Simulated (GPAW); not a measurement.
# GPAW run on MnFe2N2 (P-3m1, 5 atoms in the cell): self-consistent single point

Computed with LDA (Perdew-Wang 92), GPAW PAW datasets LDA (gpaw-data 1.0.1) (plane waves; GPAW).

This input was run:

```python
from ase import Atoms
from ase.units import GPa
from gpaw import GPAW

atoms = Atoms(['Mn', 'Fe', 'Fe', 'N', 'N'],
              cell=[[2.935816, 0.000000, 0.000000],
                    [-1.467908, 2.542491, 0.000000],
                    [0.000000, 0.000000, 6.385009]],
              scaled_positions=[[0.000000, 0.000000, 0.500000],
                                [0.666667, 0.333333, 0.167200],
                                [0.333333, 0.666667, 0.832800],
                                [0.666667, 0.333333, 0.706810],
                                [0.333333, 0.666667, 0.293190]],
              pbc=True)

atoms.set_initial_magnetic_moments([4.0, 0.0, 0.0, 0.0, 0.0])

calc = GPAW(spinpol=True,
            mode={'name': 'pw', 'ecut': 950},
            xc='LDA',
            kpts={'size': (8, 8, 4), 'gamma': True},
            occupations={'name': 'fermi-dirac', 'width': 0.1},
            nbands=-13,
            convergence={'forces': 0.001},
            symmetry={'symmorphic': False, 'tolerance': 0.0005},
            maxiter=150)

atoms.calc = calc

energy = atoms.get_potential_energy()
print('Energy (eV):', round(energy, 6))
forces = atoms.get_forces()
print('Forces (eV/Ang):')
print(forces.round(5))
stress = atoms.get_stress()
print('Stress (GPa, Voigt):', (stress / GPa).round(4))
```

Log, with long lists cut:

```
Input parameters:
  convergence: {forces: 0.001}
  kpts: {gamma: True,
         size: (8, 8, 4)}
  maxiter: 150
  mode: {ecut: 950,
         name: pw}
  nbands: -13
  occupations: {name: fermi-dirac,
                width: 0.1}
  spinpol: True
  symmetry: {symmorphic: False,
             tolerance: 0.0005}

species:
  Mn:
    name: Manganese
    Z: 25.0
    valence: 15
    core: 10
    charge: 0.0
    file: Mn.LDA.gz

    # Using partial waves for Mn as LCAO basis

  Fe:
    name: Iron
    Z: 26.0
    valence: 8
    core: 18
    charge: 0.0
    file: Fe.LDA.gz

    # Using partial waves for Fe as LCAO basis

  N:
    name: Nitrogen
    Z: 7.0
    valence: 5
    core: 2
    charge: 0.0
    file: N.LDA.gz

    # Using partial waves for N as LCAO basis

Reference energy: -103513.099602  # eV

Spin-polarized calculation.
Initial magnetic moment: 4.000000

Convergence criteria:
 Maximum [total energy] change in last 3 cyles: 0.0005 eV / valence electron
 Maximum integral of absolute [dens]ity change: 0.0001 electrons / valence electron
 Maximum integral of absolute [eigenst]ate change: 4e-08 eV^2 / valence electron
 Maximum change in the atomic [forces] across last 2 cycles: 0.001 eV/Ang OR
Maximum error relative to the maximum force is below inf
 Maximum number of scf [iter]ations: 150

Symmetries present (total): 12
Symmetries with fractional translations: 0
256 k-points: 8 x 8 x 4 Monkhorst-Pack grid + [1/16,1/16,1/8]
35 k-points in the irreducible part of the Brillouin zone
       k-points in crystal coordinates                weights
   0:     0.00000000    0.00000000    0.00000000          1/256
   1:     0.00000000    0.00000000    0.25000000          2/256
   2:     0.00000000    0.00000000    0.50000000          1/256
   [... 7 lines left out ...]
          ...
  34:     0.50000000    0.50000000    0.50000000          3/256

Wave functions: Plane wave expansion
  Cutoff energy: 950.000 eV
  Number of coefficients (min, max): 3152, 3190
  Pulay-stress correction: 0.000000 eV/Ang^3 (de/decut=0.000000)

Occupation numbers: Fermi-Dirac:
  width: 0.1000  # eV

Eigensolver

Densities:
  Coarse grid: 21*21*48 grid
  Fine grid: 42*42*96 grid
  Total Charge: 0.000000

Density mixing:
  Method: difference
  Backend: pulay
  Linear mixing parameter: 0.05
  old densities: 5
  Damping of long wavelength oscillations: 50

Hamiltonian:
  XC and Coulomb potentials evaluated on a 42*42*96 grid
  External potential:
    NoExternalPotential

Number of atoms: 5
Number of atomic orbitals: 39
Number of bands in calculation: 35
Number of valence electrons: 41
Bands to converge: occupied

Density initialized from atomic densities
  35 bands from LCAO basis set

Atomic positions and initial magnetic moments

Positions:
   0 Mn     0.000000    0.000000    3.192505    ( 0.0000,  0.0000,  4.0000)
   1 Fe     1.467909    0.847496    1.067574    ( 0.0000,  0.0000,  0.0000)
   2 Fe    -0.000001    1.694995    5.317435    ( 0.0000,  0.0000,  0.0000)
   3 N      1.467909    0.847496    4.512988    ( 0.0000,  0.0000,  0.0000)
   4 N     -0.000001    1.694995    1.872021    ( 0.0000,  0.0000,  0.0000)

Unit cell:
           periodic     x           y           z      points  spacing
  1. axis:    yes    2.935816    0.000000    0.000000    21     0.1211
  2. axis:    yes   -1.467908    2.542491    0.000000    21     0.1211
  3. axis:    yes    0.000000    0.000000    6.385009    48     0.1330

  Lengths:   2.935816   2.935816   6.385009
  Angles:   90.000000  90.000000 120.000002

Effective grid spacing dv^(1/3) = 0.1311

     iter     time        total  log10-change:         magmom
                         energy   eigst   dens  force
iter:   1 --:--:--   -50.918683                          +4.0040
iter:   2 --:--:--   -50.579363   -0.50  -1.19           +3.3184
iter:   3 --:--:--   -49.984597   -1.41  -1.27           +2.9454
iter:   4 --:--:--   -49.941507   -2.04  -1.50           +2.7757
iter:   5 --:--:--   -50.030033   -1.75  -1.56           +2.7436
iter:   6 --:--:--   -49.984163   -2.00  -1.76           +2.7068
iter:   7 --:--:--   -49.908675   -2.30  -2.01           +2.6661
iter:   8 --:--:--   -49.909170   -2.55  -2.29           +2.6559
iter:   9 --:--:--   -49.902422c  -3.38  -2.40           +2.6413
iter:  10 --:--:--   -49.901559c  -3.59  -2.61           +2.6268
iter:  11 --:--:--   -49.902367c  -3.83  -2.88           +2.6212
iter:  12 --:--:--   -49.902646c  -3.92  -3.15           +2.6332
iter:  13 --:--:--   -49.902781c  -4.31  -3.15           +2.6577
iter:  14 --:--:--   -49.902977c  -4.66  -3.27           +2.6703
iter:  15 --:--:--   -49.902760c  -4.89  -3.35           +2.6735
iter:  16 --:--:--   -49.902920c  -5.25  -3.50           +2.6755
iter:  17 --:--:--   -49.902907c  -5.47  -3.89           +2.6769
iter:  18 --:--:--   -49.902910c  -5.95  -3.97           +2.6791
iter:  19 --:--:--   -49.902926c  -6.28  -4.11c          +2.6836
iter:  20 --:--:--   -49.902922c  -6.57  -4.12c          +2.6861
iter:  21 --:--:--   -49.902893c  -6.50  -4.08c          +2.6865
iter:  22 --:--:--   -49.902923c  -6.21  -4.26c          +2.6862
iter:  23 --:--:--   -49.902922c  -6.65  -4.54c          +2.6863
iter:  24 --:--:--   -49.902925c  -6.55  -4.53c          +2.6864
iter:  25 --:--:--   -49.902929c  -6.91  -4.50c          +2.6865
iter:  26 --:--:--   -49.902925c  -7.25  -4.55c          +2.6865
iter:  27 --:--:--   -49.902927c  -8.13c -4.71c          +2.6866
iter:  28 --:--:--   -49.902923c  -7.87c -4.75c -2.82    +2.6867
iter:  29 --:--:--   -49.902928c  -8.57c -4.88c -2.71    +2.6866
iter:  30 --:--:--   -49.902928c  -8.55c -4.95c -2.53    +2.6867
iter:  31 --:--:--   -49.902926c  -8.65c -5.22c -3.02c   +2.6867

Converged after 31 iterations.

Dipole moment: (0.000000, -0.000000, -0.000000) |e|*Ang

Total magnetic moment: (0.000000, 0.000000, 2.686655)
Local magnetic moments:
   0 Mn ( 0.000000,  0.000000,  2.460563)
   1 Fe ( 0.000000,  0.000000,  0.122617)
   2 Fe ( 0.000000,  0.000000,  0.122617)
   3 N  ( 0.000000,  0.000000, -0.015628)
   4 N  ( 0.000000,  0.000000, -0.015628)

Energy contributions relative to reference atoms: (reference = -103513.099602)

Kinetic:        +17.893205
Potential:      -17.863865
External:        +0.000000
XC:             -50.455811
Entropy (-ST):   -0.150675
Local:           +0.598882
SIC:             +0.000000
--------------------------
Free energy:    -49.978264
Extrapolated:   -49.902926

Spin contamination: 0.111683 electrons
Showing only first 2 kpts
                      Up                     Down
 Kpt  Band  Eigenvalues  Occupancy  Eigenvalues  Occupancy
  0    18      9.12485    0.99997      9.72934    0.98738
  0    19      9.12632    0.99997      9.72947    0.98737
  0    20      9.39591    0.99954     10.60503    0.01217
  0    21      9.39735    0.99954     10.60529    0.01213

  1    18      8.80213    1.00000      9.67608    0.99255
  1    19      8.80357    1.00000      9.67635    0.99253
  1    20      9.66529    0.99331     10.74648    0.00298
  1    21      9.66677    0.99321     10.74686    0.00297

Fermi level: 10.16534

No gap
No difference between direct/indirect transitions
Energy (eV): -49.902926

Forces in eV/Ang:
  0 Mn    0.00000   -0.00000    0.00000
  1 Fe   -0.00000    0.00000    0.97294
  2 Fe   -0.00000    0.00000   -0.97294
  3 N     0.00000    0.00000    0.27795
  4 N     0.00000    0.00000   -0.27795

Stress tensor:
     0.173022     0.000000     0.000000
     0.000000     0.173022     0.000000
     0.000000     0.000000     0.168676
Stress (GPa, Voigt): [27.7211 27.7211 27.0248  0.      0.      0.    ]
```

The run converged in 31 iterations. GPAW prints stress with tension positive.

The starting cell comes from a database of computed structures (which also holds hypothetical and non-ambient phases and stackings), without a prior relaxation at this level. Its lattice was rescaled by a random factor within 2.5 % of one. Only Mn was given a starting moment; both Fe atoms started at zero and ended with small moments parallel to Mn's. Starts with larger Fe moments, parallel or antiparallel to Mn's, were not tried, so this need not be the magnetic ground state.

Cost on one core of a shared machine: roughly 3 min.
